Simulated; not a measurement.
# Carrier properties of MgS under load (space group R-3m)

Input:

```
MgS
1.0
   -0.03220     2.56777     2.56777
    2.56777    -0.03220     2.56777
    2.56777     2.56777    -0.03220
Mg S
1 1
Direct
  0.00000   0.00000   0.00000
  0.50000   0.50000   0.50000
```

Computed with PBEsol with spin-orbit coupling, rigid bands (plane waves, PAW). Condition of this run: uniaxial stress along [111] of 2 GPa (compression positive) (the target of the relaxation). How the cell was made: cell and atoms relaxed with PBEsol, then loaded as said.

| Property | Value |
|---|---|
| band gap | 2.61 eV |
| electron conductivity mass (300 K, dilute) | 0.35 mₑ |
| hole conductivity mass (300 K, dilute) | 0.75 mₑ |
| effective density of states N_c (300 K) | 1.7e19 cm⁻³ |
| effective density of states N_v (300 K) | 3.1e19 cm⁻³ |
| density-of-states mass, electrons | 0.77 mₑ |
| density-of-states mass, holes | 1.15 mₑ |
| Seebeck coefficient, n-type 1e19 cm⁻³, 300 K | -262 μV/K |
| best n-type power factor at 300 K for τ = 10 fs (along x, y or z, which are equal here; densities from 1e16 to 1e21 cm⁻³ tried, whether or not they can be reached) | 7.4 μW/(cm·K²) at 1e20 cm⁻³ |
| Seebeck coefficient, p-type 1e19 cm⁻³, 300 K | 338 μV/K |

Rigid bands; masses and Seebeck coefficients take one relaxation time τ for all states and one kind of carrier; polarons and phonon drag are left out. The conductivity masses come from the conductivity averaged over directions; under this load holes conduct much better along [111] than across it.
